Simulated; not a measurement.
# LiF, response to strain

Take LiF in the rock salt structure (space group Fm-3m, No. 225; a = 4.0679 Å) as the base. Axes: x, y, z lie along the cube axes.

Strains are applied to the cell and any free atomic positions relax; under biaxial strain the out-of-plane vector relaxes too; under stress the whole cell relaxes.

Calculations: PBE, no spin-orbit coupling.

Notes on the quantities. pressure: mean of the normal stresses, compression positive; energy relative to the base: free energy F.

| case | electron mass | pressure | band gap | space group | energy relative to the base |
|---|---|---|---|---|---|
| base | 0.86 mₑ (at Γ) | 0.01 GPa | 8.83 eV | Fm-3m (No. 225) | 0 meV/atom |
| biaxial strain +0.40 %, plane normal [001], relaxed out of plane | 0.86 mₑ (at Γ) | -0.30 GPa | 8.79 eV | I4/mmm (No. 139) | +0.1 meV/atom |
| biaxial strain +1.23 %, plane normal [001], relaxed out of plane | 0.86 mₑ (at Γ) | -0.87 GPa | 8.69 eV | I4/mmm (No. 139) | +0.9 meV/atom |
| biaxial strain +2.21 %, plane normal [001], relaxed out of plane | 0.85 mₑ (at Γ) | -1.47 GPa | 8.58 eV | I4/mmm (No. 139) | +2.7 meV/atom |
| biaxial strain −2.81 %, plane normal [110], relaxed out of plane | – | 3.19 GPa | 9.06 eV | Immm (No. 71) | +6.8 meV/atom |
| biaxial strain +0.58 %, plane normal [110], relaxed out of plane | 0.86 mₑ (at Γ) | -0.58 GPa | 8.73 eV | Immm (No. 71) | +0.3 meV/atom |
| isotropic strain +1.34 % | 0.84 mₑ (at Γ) | -2.47 GPa | 8.50 eV | Fm-3m (No. 225) | +2.7 meV/atom |
| uniaxial strain ε_xx = +2.14 % | 0.85 mₑ (at Γ) | -1.31 GPa | 8.62 eV | I4/mmm (No. 139) | +1.2 meV/atom |
| tensor shear ε_yz = −0.95 % | 0.86 mₑ (at Γ) | 0.02 GPa | 8.78 eV | Immm (No. 71) | +0.6 meV/atom |
| uniaxial stress, 3 GPa tension along x | – | – | 8.56 eV | I4/mmm (No. 139) | +4.3 meV/atom |

A biaxial case was relaxed in a doubled cell and then solved in the primitive one. Effective masses come from finite differences of ±0.01 Å⁻¹. Beyond what the load breaks, stability against distortions was not tested.
